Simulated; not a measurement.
# Cost against accuracy: vacuum between outermost atoms (Å) for the (001) slab of Sn (cut from a parent of space group no. 227; 4 atoms in the cell)

```
Sn
1.0
    4.63313     0.00000     0.00000
   -4.63313     4.63313     0.00000
    0.00000     0.00000    16.92750
Sn
4
Direct
  0.00000   0.00000   0.45148
  0.50000   0.00000   0.35445
  0.00000   0.50000   0.64555
  0.50000   0.50000   0.54852
```

Computed with PBE, PAW files (plane waves).

Base settings: basis.ecutwfc = 420 eV; kpoints.mp_grid.grid = 10 10 1; hamiltonian.xc = pbe; hamiltonian.pseudopotentials = {kind: paw} (the program's default PAW files); scf.occupations.method = cold; scf.occupations.width = 0.2 eV.

Misses are taken against the tightest run, 28.0, which need not be fully converged itself. The energy is the free energy per atom.

The count of work is k-points × plane waves × bands × iterations; it is no time, and leaves out set-up, grids and terms that scale otherwise. 

The starting cell comes from a database of computed structures (which also holds hypothetical and non-ambient phases and stackings), without a prior relaxation at this level. The slab is cut from that crystal, and its faces are unrelaxed. Its lattice was rescaled in the plane by a random factor within 2.5 % of one.

The runs (vacuum between outermost atoms (Å)): 3.0 | 4.0 | 5.0 | 6.0 | 8.0 | 10.0 | 12.0 | 15.0 | 18.0 | 22.0 | 28.0.

### Question
Which is the coarsest setting among those run that, with all tighter ones, holds the energy within 10 meV/atom of the reference, and what does it save?

### Answer
5.0, off by 3.9 meV/atom; it needs 0.30 of the reference's count of work.

### Question
Which is the coarsest setting among those run that, with all tighter ones, holds the energy within 1 meV/atom of the reference, and what does it save?

### Answer
8.0, off by 0.66 meV/atom; it needs 0.39 of the reference's count of work.

### Question
What does the step from 6.0 to 22.0 buy?

### Answer
It takes the miss in the energy from 2.3 to 0.00 meV/atom, for 2.5 times the count of work.

| vacuum between outermost atoms (Å) | energy less reference (meV/atom) | largest difference in the force on any atom (eV/Å) | count of work / reference |
|---|---|---|---|
| 3.0 | -262.95 | 1.152 | 0.24 |
| 4.0 | -62.98 | 0.505 | 0.27 |
| 5.0 | -3.89 | 0.063 | 0.30 |
| 6.0 | 2.25 | 0.026 | 0.33 |
| 8.0 | 0.66 | 0.003 | 0.39 |
| 10.0 | 0.09 | 0.001 | 0.45 |
| 12.0 | 0.01 | 0.000 | 0.52 |
| 15.0 | 0.00 | 0.000 | 0.60 |
| 18.0 | 0.00 | 0.000 | 0.70 |
| 22.0 | 0.00 | 0.000 | 0.82 |
| 28.0 | 0.00 | 0.000 | 1.0 |

Left out of this page: 1 run of the series outside the window shown, repeating another row's setting, or not comparable.

Keys are those of the program.
